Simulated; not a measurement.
Start of a relaxation of (Ti,Al)C alloy cell Al3TiC4 (rock salt start), prepared with a machine-learned potential:

```
CELL_PARAMETERS angstrom
      4.32382    -4.32577    -4.32382
      4.32472     4.32577     4.32472
      4.32472    -4.32577     4.32472
ATOMIC_POSITIONS crystal
  Al 0.75205 0.00136 0.74931
  Al 0.75205 0.25069 0.99864
  Al 0.49917 0.99959 0.50041
  Ti 0.75155 0.49730 0.24574
  Ti 0.49429 0.24400 0.75600
  Ti 0.75155 0.75426 0.50270
  Al 0.24849 0.00005 0.25156
  Al 0.49917 0.49959 0.00041
  Al 0.25076 0.25108 0.50032
  Ti 0.49429 0.75030 0.24970
  Al 0.25076 0.49968 0.74892
  Al 0.99744 0.99854 0.00146
  Al 0.00122 0.25061 0.24939
  Al 0.24849 0.74844 0.99995
  Al 0.99744 0.49889 0.50111
  Al 0.00122 0.75061 0.74939
  C  0.74849 0.50048 0.74833
  C  0.74849 0.74801 0.00319
  C  0.50322 0.50161 0.49839
  C  0.74849 0.99681 0.25199
  C  0.50287 0.75032 0.74745
  C  0.74849 0.25167 0.49952
  C  0.25319 0.50290 0.24978
  C  0.49978 0.99989 0.00011
  C  0.25319 0.75022 0.49710
  C  0.50287 0.25255 0.24968
  C  0.25319 0.00297 0.74971
  C  0.99837 0.50029 0.00192
  C  0.99709 0.74855 0.25145
  C  0.25319 0.25029 0.99703
  C  0.99837 0.99808 0.49971
  C  0.00075 0.25037 0.74963
```

The numbers are results of PBE (plane waves to 420 eV, PAW), not measurements. Spin–orbit coupling is left out; the runs are not spin-polarised. Its k-point mesh 5×5×5, Fermi–Dirac width 0.05 eV.

Held fixed: nothing of the cell; free forces relaxed under 0.03 eV/Å.

Question: What does it relax into, and how much energy is released?

Answer: The energy falls by 0.148 eV, and the end has space group Fmm2, which the start had and the run cannot lower.

```
CELL_PARAMETERS angstrom
      4.30189    -4.29886    -4.30189
      4.28702     4.29886     4.28702
      4.28702    -4.29886     4.28702
ATOMIC_POSITIONS crystal
  Al 0.75002 0.00050 0.75048
  Al 0.75002 0.24952 0.99950
  Al 0.49959 0.99980 0.50020
  Ti 0.75366 0.49831 0.24466
  Ti 0.49640 0.24486 0.75514
  Ti 0.75366 0.75534 0.50169
  Al 0.24917 0.00066 0.25149
  Al 0.49959 0.49980 0.00020
  Al 0.25250 0.25210 0.49960
  Ti 0.49640 0.75154 0.24846
  Al 0.25250 0.50040 0.74790
  Al 0.99797 0.99945 0.00055
  Al 0.00124 0.25062 0.24938
  Al 0.24917 0.74851 0.99934
  Al 0.99797 0.49852 0.50148
  Al 0.00124 0.75062 0.74938
  C  0.74758 0.49905 0.74839
  C  0.74758 0.74854 0.00403
  C  0.51007 0.50504 0.49496
  C  0.74758 0.99597 0.25146
  C  0.49874 0.74886 0.75011
  C  0.74758 0.25161 0.50095
  C  0.24965 0.49851 0.25156
  C  0.50051 0.00025 0.99975
  C  0.24965 0.74844 0.50149
  C  0.49874 0.24989 0.25114
  C  0.24965 0.00121 0.74886
  C  0.00220 0.49924 0.99704
  C  0.99641 0.74820 0.25180
  C  0.24965 0.25114 0.99879
  C  0.00220 0.00296 0.50076
  C  0.00111 0.25055 0.74945
```
